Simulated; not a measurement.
```
CELL_PARAMETERS angstrom
      4.21014     0.00000     0.00000
     -2.10507     3.64609     0.00000
      0.00000     0.00000    13.78323
ATOMIC_POSITIONS crystal
  In 0.00000 0.00000 0.99998
  P  0.00000 0.00000 0.18773
  In 0.66667 0.33333 0.25010
  P  0.66667 0.33333 0.43719
  In 0.33333 0.66667 0.49998
  P  0.33333 0.66667 0.68773
  In 0.66667 0.33333 0.75010
  P  0.66667 0.33333 0.93719
```

Levels used, each named beside its values: PBE (plane waves to 420 eV, PAW); HSE06 (plane waves to 420 eV, PAW). Geometries and values that name no level are of the first. No spin–orbit coupling; PBE gaps are too small against experiment. Its k-point mesh 9×9×3, Fermi–Dirac width 0.01 eV. HSE06 ran on meshes of its own (6×6×2); its edges and gaps are taken over the mesh and over extra points off it, mostly where PBE has its edges.

Which polytype is this, and how does it compare with the cubic form?

InP 4H (hchc), stacking ACBC, hexagonality 50 %, space group P6_3mc (a stacking that need not occur in nature); +2.7 meV/atom against 3C, layer spacing over a = 0.8185 (ideal 0.8165), HSE06 gap 1.22 eV.
